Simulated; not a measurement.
Start from Rh in the fcc (Cu type) structure (space group Fm-3m, No. 225; relaxed with 0.1 eV smearing).

```xyz
1
Lattice="0.0000 1.9008 1.9008 1.9008 0.0000 1.9008 1.9008 1.9008 0.0000" Properties=species:S:1:pos:R:3 pbc="T T T"
Rh     0.0000     0.0000     0.0000
```

Cartesian axes are those of the cell as printed.

Computed with r2SCAN (plane waves to 500 eV, PAW, without spin-orbit coupling).

Strains are applied to the cell and any free atomic positions relax.

One change was made to it. Results:

The energy grows by 13 meV/atom; the pressure (mean of the normal stresses, compression positive) goes from zero to 7.7 GPa; the shortest interatomic distance shrinks by 0.033 Å to 2.655 Å.

Problem. Name the change that was made.
A. uniaxial strain ε_zz = −1.50 %
B. uniaxial strain ε_zz = −3.00 %
C. uniaxial strain ε_zz = −2.50 %
D. uniaxial strain ε_zz = −1.00 %
E. uniaxial strain ε_zz = −2.00 %

Solution. C, uniaxial strain ε_zz = −2.50 %. For comparison, the energy relative to the base in the other runs: uniaxial strain ε_zz = −1.00 % gives +1.9 meV/atom; uniaxial strain ε_zz = −1.50 % gives +4.4 meV/atom; uniaxial strain ε_zz = −3.00 % gives +18 meV/atom; uniaxial strain ε_zz = −2.00 % gives +7.9 meV/atom.

Whether these cells are dynamically stable was not tested. All final runs are without spin polarisation.

The program is a code for electronic structure.
